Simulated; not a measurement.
(GaN)n/(InN)m (10-10) superlattices, wurtzite type

Atoms and period relaxed at a fixed in-plane lattice; gaps on the mesh and listed points. Materials are held in the type named, stable or not.

Method: PBE (plane waves to 420 eV, PAW). Spin–orbit coupling is left out; PBE gaps are too small against experiment. In 4/2 PBE inverts the bands at Γ (the s-like conduction state lies below a nitrogen p-like valence state), so its 0.04 eV is no ordinary band gap. Gaps of a few hundredths of an eV may close between the sampled k-points.

```csv
n/m,in-plane lattice,period (Å),PBE gap (eV)
1/1,GaN,6.16,0.34
1/3,GaN,12.94,0.02
2/2,GaN,12.33,0.24
3/1,GaN,11.73,0.79
4/2,InN,16.76,0.04
5/1,InN,___,0.01
```

Task: Complete the blanks.

Result: 
- 5/1, period (Å): 16.30
